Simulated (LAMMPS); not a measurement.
Consider SiC (zinc blende), 1000 atoms, at 1740 K and 5 GPa, heated as the crystal in molecular dynamics.

Model: classical MD, pair style tersoff, file SiCGe.tersoff (SiCGe.tersoff-Si(D)-C) (LAMMPS).

```json
{
  "state_found": "crystal; no diffusion seen in 30 ps",
  "density": "3.1119 ± 0.0003 g/cm³",
  "volume_per_atom": "10.698 ± 0.001 Å³",
  "enthalpy_per_atom": "-5.3923 ± 0.0007 eV",
  "first peak of g(r), C-Si": "1.90 Å, height 9.0",
  "coordination number of C by Si": "4.00 (counted to 2.74 Å)",
  "coordination number of Si by C": "4.00 (counted to 2.74 Å)",
  "most common C-Si-C angle": "in the 3° bin centred on 109.5° (mean of all 109°)",
  "mean_frequency_of_the_velocity_spectrum": "22.6 THz",
  "cost": "about 9 core-minutes (a rough figure)"
}
```

Potential: file SiCGe.tersoff of the LAMMPS distribution; its header cites Tersoff, Phys Rev B, 39, 5566 (1989).

Caution: a run this short can hold a crystal over, or a liquid under, the potential's melting point.

States go by the mean squared displacement: a species diffuses where it passes 1.5 Å², still rises and gives D over 1e-6 cm²/s; a crystal has left its structure where atoms lie 0.35 Å off their sites on average or a cubic box changes its shape by 3 %.

The ± values are statistical; the model's systematic error is not in them.

```tsv
angle (°)	probability per degree, C-Si-C
88.50	0.0000
91.50	0.0001
94.50	0.0004
97.50	0.0028
100.5	0.0129
103.5	0.0377
106.5	0.0718
109.5	0.0890
112.5	0.0693
115.5	0.0348
118.5	0.0118
121.5	0.0023
124.5	0.0003
127.5	0.0000
```
